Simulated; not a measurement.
Take MoS₂ in the 3R-MoS2 type structure (space group R3m, No. 160; a = 3.175 Å, c = 18.586 Å (hexagonal axes); layered, stacked along the Cartesian z axis) as the base.

Method: Kohn–Sham DFT with the r2SCAN+rVV10 functional, run with PAW and 500 eV plane waves, no spin-orbit coupling, earlier PAW set.

For the base:

- Smallest direct gap = 1.79 eV

Now apply this change: a free-standing slab of 2 layers (6 atoms, 3 a layer) is cut normal to the stacking axis, with 15 Å of vacuum and the in-plane cell relaxed.

How does this affect the gap character, smallest direct gap and hole mass?

The gap character comes out as indirect, Γ → K; the smallest direct gap shrinks by 0.04 eV, from 1.79 eV to 1.75 eV; the hole mass (in plane) comes out as 1.1 mₑ (at Γ).

Masses are band curvatures over ±0.01 Å⁻¹ around the edge. Whether these cells are dynamically stable was not tested. Labels are those of the standard path for the cell's own space group.
